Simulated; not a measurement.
# SrO, response to strain

Start from SrO in the rock salt structure (space group Fm-3m, No. 225; a = 5.1224 Å). Axes: x, y, z lie along the cube axes.

Strains are applied to the cell along z with the other cell strains held at zero, and any free atomic positions relax.

Computed with PBEsol (plane waves to 420 eV, PAW, no spin-orbit coupling).

| change | electron mass | gap character | band gap | volume per atom | smallest direct gap |
|---|---|---|---|---|---|
| base | 1.2 mₑ along k, 0.39 mₑ across (at X) | indirect, Γ → X | 3.20 eV | 16.80 Å³ | 3.26 eV |
| uniaxial strain ε_zz = −3.00 % | 1.2 mₑ along k, 0.38 mₑ across (at X) | indirect, Γ → M | 3.01 eV | 16.30 Å³ | 3.15 eV |
| uniaxial strain ε_zz = −2.50 % | 1.2 mₑ along k, 0.38 mₑ across (at X) | indirect, Γ → M | 3.04 eV | 16.38 Å³ | 3.17 eV |
| uniaxial strain ε_zz = −2.00 % | 1.2 mₑ along k, 0.39 mₑ across (at X) | indirect, Γ → M | 3.07 eV | 16.47 Å³ | 3.19 eV |
| uniaxial strain ε_zz = −1.50 % | 1.2 mₑ along k, 0.39 mₑ across (at X) | indirect, Γ → M | 3.11 eV | 16.55 Å³ | 3.21 eV |
| uniaxial strain ε_zz = −1.00 % | 1.2 mₑ along k, 0.39 mₑ across (at X) | indirect, Γ → M | 3.14 eV | 16.63 Å³ | 3.23 eV |
| uniaxial strain ε_zz = +1.00 % | 1.2 mₑ along k, 0.39 mₑ across (at X) | indirect, Γ → X | 3.18 eV | 16.97 Å³ | 3.25 eV |
| uniaxial strain ε_zz = +1.50 % | 1.2 mₑ along k, 0.39 mₑ across (at X) | indirect, Γ → X | 3.17 eV | 17.05 Å³ | 3.25 eV |
| uniaxial strain ε_zz = +2.00 % | 1.2 mₑ along k, 0.39 mₑ across (at X) | indirect, Γ → X | 3.16 eV | 17.14 Å³ | 3.24 eV |
| uniaxial strain ε_zz = +2.50 % | 1.2 mₑ along k, 0.40 mₑ across (at X) | indirect, Γ → X | 3.16 eV | 17.22 Å³ | 3.24 eV |

Effective masses come from finite differences of ±0.01 Å⁻¹. Along k means along the line from Γ to the band edge. Stability against distortions was not tested. Labels under gap character are those of the standard path for the cell's own space group: in the strained, tetragonal cells M is the cubic X point along z, and X stands for the cubic X points along x and y. The electron mass column keeps the cubic label X throughout.

The program is an electronic-structure code.
